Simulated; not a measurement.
A 64-atom cell of Se on the F site in rock-salt LiF, charge −1, off equilibrium (a step of a relaxation). Computed with PBE, PAW (plane waves to 420 eV). 2×2×2 shifted k-points, no spin polarisation. The relaxation began from host sites, with small random moves.

```
64
Lattice="8.136 0.000 0.000 0.000 8.136 0.000 0.000 0.000 8.136" Properties=species:S:1:pos:R:3 pbc="T T T"
Li     0.042     0.031    -0.066
Li    -0.069     2.100     2.013
Li     2.120    -0.027     2.071
Li     2.073     2.026    -0.009
Se     0.001    -0.019     2.056
F     -0.037     2.060    -0.032
F      2.072     0.023    -0.091
F      2.084     2.117     2.055
Li    -0.037     0.024     4.156
Li    -0.002     2.020     6.105
Li     2.034    -0.004     6.096
Li     2.002     2.038     4.017
F     -0.007     0.004     6.089
F      0.018     2.063     4.112
F      2.100    -0.006     4.145
F      2.042     2.041     6.109
Li     0.000     4.058     0.003
Li     0.005     5.996     2.057
Li     2.038     4.066     2.042
Li     2.042     6.078    -0.026
F     -0.003     4.068     2.036
F      0.009     6.077    -0.082
F      2.033     4.065    -0.014
F      2.089     6.005     2.038
Li     0.000     4.066     4.071
Li    -0.009     6.103     6.100
Li     2.024     4.071     6.100
Li     2.067     6.127     4.064
F     -0.003     4.064     6.106
F     -0.023     6.062     4.147
F      2.043     4.065     4.076
F      2.045     6.094     6.111
Li     4.084    -0.001    -0.005
Li     4.062     2.031     2.036
Li     6.039    -0.015     2.061
Li     6.103     2.030    -0.027
F      4.069    -0.008     2.034
F      4.061     2.048    -0.004
F      6.023     0.019    -0.053
F      6.069     2.096     2.022
Li     4.071    -0.001     4.070
Li     4.060     2.036     6.101
Li     6.100    -0.008     6.101
Li     6.090     2.066     4.047
F      4.069     0.001     6.113
F      4.068     2.039     4.059
F      6.039    -0.038     4.129
F      6.095     2.040     6.112
Li     4.065     4.072     0.009
Li     4.064     6.095     2.026
Li     6.101     4.090     2.026
Li     6.075     6.085     0.017
F      4.068     4.069     2.032
F      4.067     6.092    -0.003
F      6.095     4.073    -0.005
F      6.052     6.025     2.037
Li     4.059     4.071     4.063
Li     4.071     6.102     6.097
Li     6.108     4.070     6.104
Li     6.119     6.124     4.031
F      4.069     4.064     6.104
F      4.054     6.097     4.074
F      6.093     4.064     4.066
F      6.091     6.091     6.116
```

Task: Which atoms (counted from 1) feel the largest forces, and how much energy is released by the end of this relaxation?

Result: 
```tsv
atom	Fx	Fy	Fz	size (eV/Å)
Li35	-1.28	0.04	-0.11	1.29
Li9	0.04	-0.03	1.23	1.23
Li1	-0.04	-0.07	-1.10	1.11
Li2	0.07	1.08	-0.03	1.09
Li3	1.03	0.04	-0.05	1.03
Li18	0.04	-0.98	-0.06	0.99
```
Relaxation lowers the energy by 0.99 eV.
